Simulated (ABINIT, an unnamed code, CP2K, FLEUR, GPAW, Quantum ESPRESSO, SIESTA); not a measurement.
Code comparison for RbP2Ru2 (I4/mmm, 5 atoms in the cell)

Self-consistent single point.

```
Rb(PRu)2
1.0
   -2.01581     2.01581     6.60592
    2.01581    -2.01581     6.60592
    2.01581     2.01581    -6.60592
Rb P Ru
1 2 2
Direct
  0.00000   0.00000   0.00000
  0.33349   0.33349   0.00000
  0.66651   0.66651   0.00000
  0.75000   0.25000   0.50000
  0.25000   0.75000   0.50000
```

All programs got the same cell, k-point mesh and kind of occupations (in the unnamed code's words: kpoints.mp_grid.grid = 7 7 7; scf.occupations.method = fermi_dirac; scf.occupations.width = 0.1 eV); potentials, basis and cutoffs are each program's usual ones.

| code | model | pressure (GPa) | largest force (eV/Å) | k-points | cutoff |
|---|---|---|---|---|---|
| SIESTA | LDA PW92, numerical atomic orbitals DZP, PseudoDojo LDA standard norm-conserving potentials (rewritten from UPF to PSML) | -1.69 | 0.259 | 172 | grid 300 Ry |
| FLEUR | LDA (Perdew-Zunger), all-electron FLAPW (FLEUR), scalar-relativistic valence | – | 0.108 | 40 | Kmax 4.1 1/bohr |
| Quantum ESPRESSO | LDA (PZ), GBRV 1.5 ultrasoft (LDA) pseudopotentials | -4.03 | 0.170 | 40 | 40 Ry |
| GPAW | LDA (Perdew-Wang 92), GPAW PAW datasets LDA (gpaw-data 1.0.1) | -3.99 | 0.137 | 40 | 600 eV |
| unnamed code | LDA (PW92), PAW files made with PBE | -4.12 | 0.186 | 40 | default |
| ABINIT | LDA (PW92), PAW (JTH v2.0 LDA PAW) | -3.95 | 0.186 | 40 | 571 eV |
| CP2K | LDA (Pade form), GPW, DZVP-MOLOPT-SR-GTH basis, GTH-PADE potentials (GTH_POTENTIALS) | -5.34 | 0.160 | 172 | grid 500 Ry |

A dash marks a value that a program does not give, or that is left out as unsure.

The spread over the programs that give each value: pressure within 3.65 GPa; largest force within 0.151 eV/Å.

The starting cell comes from a database of computed structures (which also holds hypothetical and non-ambient phases and stackings), without a prior relaxation at this level. On the unnamed code's run: Spin polarisation is off; with an odd number of electrons in the cell that forces a metal, and a magnetic state may lie lower. In the base run, with a pressure of about -4 GPa the cell is away from its equilibrium volume at this level.

Q: Why do the programs differ, and what cannot be compared?

A: Differences of this kind can come from the potentials, where these differ, and from what each basis and cutoff leave unconverged. The valence holds different numbers of electrons (SIESTA 51, FLEUR 47, Quantum ESPRESSO 51, GPAW 51, the unnamed code 51, ABINIT 51, CP2K 51). The zero of total energies and Fermi levels follows the potentials and each program's conventions, so they are not compared here. SIESTA and CP2K use small atom-centred bases, whose incompleteness enters pressures, forces and empty levels differently from a plane-wave cutoff. FLEUR treats all electrons, but the usual bases taken here (sphere radii, linearisation, local orbitals, empty states) were not tested for convergence, so the values are no reference for the others. The unnamed code's pressure is given at a fixed set of plane waves, as the other plane-wave codes print theirs; with its correction for the finite basis it is -4.03 GPa. The same LDA comes in different parametrisations, which differ slightly. The programs reduce the same mesh by symmetry to different extents, which changes the work and not the result. In the pressure, SIESTA (by 2.32) and CP2K (by 1.33) lie more than 1 GPa from the median of the plane-wave programs. In the force vectors, SIESTA (by 0.437) lies more than 0.08 eV/Å from the median of the plane-wave programs.

Keys are those of the unnamed code.
